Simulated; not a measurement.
A structure of beta Ga2O3 strained to cubic SrTiO3 (strained as in a stack) off equilibrium:

```
CELL_PARAMETERS angstrom
      3.21438     0.00000     0.00000
      0.00000     5.56747     0.00000
      0.00000    -2.79315    12.13189
ATOMIC_POSITIONS crystal
  Ga 0.00000 0.79472 0.08990
  Ga 0.50000 0.20528 0.41010
  Ga 0.50000 0.31418 0.15851
  Ga 0.00000 0.68582 0.34149
  O  0.00000 0.10918 0.16349
  O  0.50000 0.89081 0.33651
  O  0.00000 0.56436 0.17370
  O  0.50000 0.43564 0.32630
  O  0.00000 0.25670 0.49603
  O  0.50000 0.74330 0.00397
  Ga 0.50000 0.79472 0.58990
  Ga 0.00000 0.20528 0.91010
  Ga 0.00000 0.31418 0.65851
  Ga 0.50000 0.68582 0.84149
  O  0.50000 0.10919 0.66349
  O  0.00000 0.89082 0.83651
  O  0.50000 0.56436 0.67370
  O  0.00000 0.43564 0.82630
  O  0.50000 0.25670 0.99603
  O  0.00000 0.74330 0.50397
```

All values below come from PBE (plane waves to 420 eV, PAW). No spin–orbit coupling. Its k-point mesh 8×5×2, Fermi–Dirac width 0.01 eV.

Question: What forces act on the atoms (eV/Å, in the order given), and what is the pressure?

Answer: 
```csv
atom,Fx,Fy,Fz
Ga1,0.000,-0.266,-1.608
Ga2,0.000,0.266,1.608
Ga3,0.000,-0.066,-0.295
Ga4,0.000,0.066,0.295
O5,0.000,0.657,0.508
O6,0.000,-0.657,-0.508
O7,0.000,-0.377,0.602
O8,0.000,0.377,-0.602
O9,0.000,-0.125,-0.239
O10,0.000,0.125,0.239
Ga11,0.000,-0.266,-1.608
Ga12,0.000,0.266,1.608
Ga13,0.000,-0.066,-0.295
Ga14,0.000,0.066,0.295
O15,0.000,0.657,0.508
O16,0.000,-0.657,-0.508
O17,0.000,-0.377,0.602
O18,0.000,0.377,-0.602
O19,0.000,-0.125,-0.239
O20,0.000,0.125,0.239
```

Pressure: 2.16 GPa.
